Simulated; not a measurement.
Structures of equal composition on the (111)A surface of zinc-blende GaAs (Ga plane on top): 2x2 Si adatom at H3; 2x2 Si adatom at T4. The slabs share one bottom face, and each structure is named by its start. These are constructed structures in small cells; real faces may alloy, dewet or reconstruct in larger ones, and not all known structures of the face are among them. Slabs of about 14 Å, Fermi-Dirac smearing of 0.025 eV. Bottom of the slabs: H caps. Relaxed from the named starts with such symmetry as they have, on meshes of like density; energies extrapolated to zero smearing; spin only where a row says so; no spin-orbit coupling, no U. Brackets mark spin-polarised runs, whose order is one that fits the cell. Where a second, spin-polarised start was run, the lower counts.

Level of theory: r2SCAN, at the PBE geometry (plane waves to 500 eV, PAW).

Question: Rank these by energy per 1x1 cell (lowest first), as r2SCAN, at the PBE geometry gives it.

Answer: 2x2 Si adatom at T4 (0.000 eV [spin, 0.7 μB a cell], no gap on the mesh), 2x2 Si adatom at H3 (0.022 eV [spin, 0.8 μB a cell], no gap on the mesh)
